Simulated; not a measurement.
**Run on a (001) slab of InAgTe2 (cut from a parent of space group no. 122; 16 atoms in the cell): self-consistent single point**

Method: PBE, PAW files (plane waves).

This input was run:

Input:
```yaml
# AgInTe2
crystal:
  lattice:
    - [6.571343, 0.000000, 0.000000]
    - [0.000000, 6.571343, 0.000000]
    - [0.000000, 0.000000, 21.259900]
  atoms:
    - { symbol: In, position: [0.500000, 0.500000, 0.764815] }
    - { symbol: In, position: [0.500000, 0.000000, 0.310848] }
    - { symbol: In, position: [0.000000, 0.000000, 0.462171] }
    - { symbol: In, position: [0.000000, 0.500000, 0.613493] }
    - { symbol: Ag, position: [0.000000, 0.000000, 0.764815] }
    - { symbol: Ag, position: [0.000000, 0.500000, 0.310848] }
    - { symbol: Ag, position: [0.500000, 0.500000, 0.462171] }
    - { symbol: Ag, position: [0.500000, 0.000000, 0.613493] }
    - { symbol: Te, position: [0.246350, 0.250000, 0.235185] }
    - { symbol: Te, position: [0.750000, 0.253650, 0.386512] }
    - { symbol: Te, position: [0.753650, 0.750000, 0.235185] }
    - { symbol: Te, position: [0.250000, 0.746350, 0.386512] }
    - { symbol: Te, position: [0.746350, 0.750000, 0.537834] }
    - { symbol: Te, position: [0.250000, 0.753650, 0.689157] }
    - { symbol: Te, position: [0.253650, 0.250000, 0.537834] }
    - { symbol: Te, position: [0.750000, 0.246350, 0.689157] }
basis:
  ecutwfc: 420.0
kpoints:
  mp_grid: { grid: [3, 3, 1] }
hamiltonian:
  xc: pbe
  pseudopotentials: { paw: { folder: ./paw }, kind: paw }
efield:
  axis: 3
  dipole_correction: true
scf:
  occupations: { method: fermi_dirac, width: 0.1 }
output:
  forces: true
  eigenvalues: true
```

Output (repeated stretches shortened):

```
WARN dft: RAYON_NUM_THREADS=1 ignored (pool sized by the plan → 1); use --threads N
Pseudopotentials: kind: paw
Pseudopotential: In, paw, valence charge 13
Pseudopotential: Ag, paw, valence charge 19
Pseudopotential: Te, paw, valence charge 16
Crystal: 16 atoms, lattice volume = 918.057 Å³
Basis set: ecut = 420 eV, 17947 PW (Γ), exchange–correlation on 90×90×288 points (8 copies of the dense FFT grid, shifted against one another)
Bands: 154, of which v1, the nominal top of the filled ones, is band 128 counted from 1 (127 counted from 0)
Symmetry: 2 space group operations
Space group: P2 (ITA 3), of the structure as read, at distance tolerance 9.7e-5 Å
k-points: 5 of 9
Initial density: superposition of atomic densities (neutral atoms: chi_scale 0, normalization atom)
Initial wavefunctions: pseudopotential atomic-orbital guess
Eigensolver: davidson
Functional: x = pbe(κ = 0.804, μ = 0.2195149727645171), c = pbe(β = 0.06672455060314922)
SCF iter   1: F=—  HF=-108597.314375 eV  |F-HF|=—  |Δ(HF+E_count)|=         —  Δρ=2.12e-2  dr2=2.31e1  ethr=3.10e-3  p=0.005 e·Å  D=9.08e-4 V/Å  ΔV_dip=-0.02 eV  dr2_dipole=2.46e1  V_vac-E_F(+/−)=5.35/5.38 eV  ⟨swp⟩=6.4  Hψ=2992  notcnv=0  defer=54
all-band conjugate gradients solve this SCF's bands
efield: sawtooth ramp at fractional position 0.9500 (placed from the atoms, in the widest stretch of the axis that holds none …
preconditioner: auto → LDOS
SCF iter   2: F=—  HF=-108595.925866 eV  |F-HF|=—  |Δ(HF+E_count)|=    1.39e0  Δρ=9.89e-3  dr2=3.67e0  ethr=3.10e-3  p=0.542 e·Å  D=1.07e-1 V/Å  ΔV_dip=-2.27 eV  dr2_dipole=1.83e0  V_vac-E_F(+/−)=3.59/5.87 eV  ⟨swp⟩=3.0  Hψ=1368  notcnv=0  defer=68
SCF iter   3: F=—  HF=-108595.443569 eV  |F-HF|=—  |Δ(HF+E_count)|=   4.82e-1  Δρ=6.14e-3  dr2=1.04e0  ethr=1.44e-3  p=0.466 e·Å  D=9.19e-2 V/Å  ΔV_dip=-1.95 eV  dr2_dipole=2.52e-1  V_vac-E_F(+/−)=3.78/5.74 eV  ⟨swp⟩=3.8  Hψ=1414  notcnv=0  defer=48
SCF iter   4: F=—  HF=-108595.235646 eV  |F-HF|=—  |Δ(HF+E_count)|=   2.08e-1  Δρ=2.47e-3  dr2=1.81e-1  ethr=4.05e-4  p=0.450 e·Å  D=8.87e-2 V/Å  ΔV_dip=-1.89 eV  dr2_dipole=7.81e-2  V_vac-E_F(+/−)=3.85/5.74 eV  ⟨swp⟩=3.0  Hψ=1302  notcnv=0  defer=61
SCF iter   5: F=—  HF=-108595.222684 eV  |F-HF|=—  |Δ(HF+E_count)|=   1.30e-2  Δρ=1.83e-3  dr2=6.05e-2  ethr=7.07e-5  p=0.434 e·Å  D=8.55e-2 V/Å  ΔV_dip=-1.82 eV  dr2_dipole=4.70e-3  V_vac-E_F(+/−)=3.89/5.71 eV  ⟨swp⟩=2.0  Hψ=973  notcnv=0  defer=61
SCF iter   6: F=—  HF=-108595.214261 eV  |F-HF|=—  |Δ(HF+E_count)|=   8.42e-3  Δρ=1.01e-3  dr2=2.34e-2  ethr=2.36e-5  p=0.421 e·Å  D=8.30e-2 V/Å  ΔV_dip=-1.76 eV  dr2_dipole=9.15e-3  V_vac-E_F(+/−)=3.93/5.70 eV  ⟨swp⟩=2.0  Hψ=1348  notcnv=0  defer=61
SCF iter   7: F=—  HF=-108595.211789 eV  |F-HF|=—  |Δ(HF+E_count)|=   2.47e-3  Δρ=6.01e-4  dr2=7.70e-3  ethr=9.13e-6  p=0.423 e·Å  D=8.35e-2 V/Å  ΔV_dip=-1.77 eV  dr2_dipole=1.92e-3  V_vac-E_F(+/−)=3.93/5.70 eV  ⟨swp⟩=2.2  Hψ=1345  notcnv=0  defer=61
SCF iter   8: F=—  HF=-108595.210653 eV  |F-HF|=—  |Δ(HF+E_count)|=   1.14e-3  Δρ=1.96e-4  dr2=9.63e-4  ethr=3.01e-6  p=0.427 e·Å  D=8.42e-2 V/Å  ΔV_dip=-1.79 eV  dr2_dipole=1.41e-4  V_vac-E_F(+/−)=3.92/5.71 eV  ⟨swp⟩=2.0  Hψ=949  notcnv=0  defer=61
SCF iter   9: F=—  HF=-108595.210534 eV  |F-HF|=—  |Δ(HF+E_count)|=   1.20e-4  Δρ=5.89e-5  dr2=7.39e-5  ethr=3.76e-7  p=0.427 e·Å  D=8.41e-2 V/Å  ΔV_dip=-1.79 eV  dr2_dipole=6.64e-7  V_vac-E_F(+/−)=3.92/5.71 eV  ⟨swp⟩=2.0  Hψ=946  notcnv=0  defer=61
SCF iter  10: F=—  HF=-108595.210572 eV  |F-HF|=—  |Δ(HF+E_count)|=   3.77e-5  Δρ=2.26e-5  dr2=1.37e-5  ethr=2.88e-8  p=0.427 e·Å  D=8.42e-2 V/Å  ΔV_dip=-1.79 eV  dr2_dipole=9.90e-6  V_vac-E_F(+/−)=3.92/5.71 eV  ⟨swp⟩=2.0  Hψ=1072  notcnv=0  defer=61
SCF iter  11: F=—  HF=-108595.210571 eV  |F-HF|=—  |Δ(HF+E_count)|=   3.40e-7  Δρ=7.90e-6  dr2=1.66e-6  ethr=5.33e-9  p=0.427 e·Å  D=8.42e-2 V/Å  ΔV_dip=-1.79 eV  dr2_dipole=4.46e-9  V_vac-E_F(+/−)=3.92/5.71 eV  ⟨swp⟩=2.0  Hψ=1072  notcnv=0  defer=61
SCF iter  12: F=—  HF=-108595.210571 eV  |F-HF|=—  |Δ(HF+E_count)|=   5.05e-9  Δρ=3.37e-6  dr2=2.01e-7  ethr=6.48e-10  p=0.428 e·Å  D=8.43e-2 V/Å  ΔV_dip=-1.79 eV  dr2_dipole=1.23e-8  V_vac-E_F(+/−)=3.92/5.71 eV  ⟨swp⟩=2.0  Hψ=939  notcnv=0  defer=61
SCF iter  13: F=-108595.210571 eV  HF=-108595.210571 eV  |F-HF|=2.17e-8  |Δ(HF+E_count)|=   5.46e-9  Δρ=1.59e-6  dr2=4.15e-8  ethr=3.91e-11  p=0.428 e·Å  D=8.43e-2 V/Å  ΔV_dip=-1.79 eV  dr2_dipole=1.60e-9  V_vac-E_F(+/−)=3.92/5.72 eV  ⟨swp⟩=18.2  [...]
WARN: efield: at this solve's end the planar-averaged density reaches 3.57e-4 e/Å³ inside the ramp window [0.9030, 0.0970] (bound 1e-5 e/Å³) …
SCF 1 converged in 13 iterations: F = -108595.210571 eV  dr2 = 4.15e-8
SCF converged after 13 iterations
Free energy (F): -108595.210571 eV
Harris-Foulkes:  -108595.210571 eV  (|F-HF|=2.17e-8)
Internal energy: -108594.930346 eV  (E = F + TS)
E sigma→0 (E₀):  -108595.070458 eV
Entropy (-TS):   -0.280226 eV (-17.514 meV/atom)
Fermi energy:    2.392079 eV
Dipole field:    D = 0.084300 V/Å  (p = 0.427698 e·Å, saw-weighted, corrected)
Work function:   Φ+ = withheld (plateau slope 4.6e-2 eV/Å)   Φ− = withheld (plateau slope 2.3e-2 eV/Å)
Levels:          The Fermi level and band energies are counted from a zero that moves with the ramp; work functions are not
Vacuum region:   at the solve's end the planar-averaged density reaches 3.57e-4 e/Å³ inside the ramp window [0.9030, 0.0970] (bound 1e-5 e/Å³)
--- Per-component energies (eV) ---
  E_band       = -5363.458997
  E_kinetic    = 4110.088876
  E_local      = -110953.928987  (includes V_loc(G=0)·N_el)
  E_nonlocal   = 1967.687564
  E_hartree    = 53880.851027
  E_xc         = -2174.927832
  E_vxc        = -1960.035369  (∫ρ·V_xc dr)
  E_paw        = -70035.664760  (= ΣΔE_a)
  E_vpaw       = -6289.021655  (= ΣTr[D̂ρ^β])
  E_aug_tail   = 0.002821  (compensation charges beyond the density's cutoff)
  E_efield     = 0.018028  (sawtooth field / dipole correction)
  E_vefield    = 0.035195  (∫n·V_field dr)
  E_ewald      = 14610.942918
  E_smearing   = -0.280226  (= −TS)
  E_closure    = -0.000000  (closes the sum)
  Σ components = -108595.210571   (vs F -108595.210571, Δ=0.00e0)
--- Forces (eV/Å), atoms counted from 1 ---
  atom   1  In     0.00000000     0.00000000     1.23241495
  atom   2  In     0.00000000     0.00000000    -0.63975179
  atom   3  In     0.00000000     0.00000000    -0.21627761
  atom   4  In     0.00000000     0.00000000    -0.23079261
  atom   5  Ag     0.00000000     0.00000000    -0.81929997
  atom   6  Ag     0.00000000     0.00000000    -0.28527088
  atom   7  Ag     0.00000000     0.00000000    -0.07850065
  atom   8  Ag     0.00000000     0.00000000    -0.06904821
  atom   9  Te     0.04816500    -0.00059939     0.26169163
  atom  10  Te     0.05881739     0.22796077     0.22178290
  atom  11  Te    -0.04816500     0.00059939     0.26169163
  atom  12  Te    -0.05881739    -0.22796077     0.22178290
  atom  13  Te    -0.21489200    -0.09435484     0.09015849
  atom  14  Te    -0.40525973     0.47639795    -0.02090727
  atom  15  Te     0.21489200     0.09435484     0.09015849
  atom  16  Te     0.40525973    -0.47639795    -0.02090727
  max |Σ_I F_I| component: 1.08e-3 eV/Å
--- Band table (eV; the first three rows and the last of 5) ---
  k-point 0: bands = ["-89.2188", "-88.9687", "-88.7809", "-88.6485", "-52.7332", "-52.7236", "-52.7154", "-52.4671", "-52.4642", "-52.4477", "-52.2762", "-52.2725", "-52.2615", "-52.1348", "-52.1345", "-52.1142", "-34.3465", "-34.3461", "-34.3323", [...]
  k-point 1: bands = ["-89.2188", "-88.9687", "-88.7809", "-88.6485", "-52.7332", "-52.7236", "-52.7154", "-52.4671", "-52.4642", "-52.4477", "-52.2762", "-52.2725", "-52.2615", "-52.1348", "-52.1345", "-52.1142", "-34.3464", "-34.3462", "-34.3322", [...]
  k-point 2: bands = ["-89.2188", "-88.9687", "-88.7809", "-88.6485", "-52.7332", "-52.7236", "-52.7153", "-52.4671", "-52.4642", "-52.4477", "-52.2762", "-52.2725", "-52.2615", "-52.1348", "-52.1345", "-52.1142", "-34.3464", "-34.3462", "-34.3323", [...]
  k-point 4: bands = ["-89.2188", "-88.9687", "-88.7809", "-88.6485", "-52.7332", "-52.7236", "-52.7154", "-52.4671", "-52.4642", "-52.4477", "-52.2762", "-52.2725", "-52.2615", "-52.1348", "-52.1345", "-52.1142", "-34.3464", "-34.3462", "-34.3322", [...]
```

The run converged in 13 iterations.

The starting cell comes from a database of computed structures (which also holds hypothetical and non-ambient phases and stackings), without a prior relaxation at this level. The slab is cut from that crystal, and its faces are unrelaxed. Its lattice was rescaled in the plane by a random factor within 2.5 % of one. Spin-orbit coupling is off. Spin polarisation is off, though cut faces can carry moments; the slab shows no gap. Forces in this geometry exceed 1 eV/Å.

Cost on one core of a shared machine: roughly 50 s.
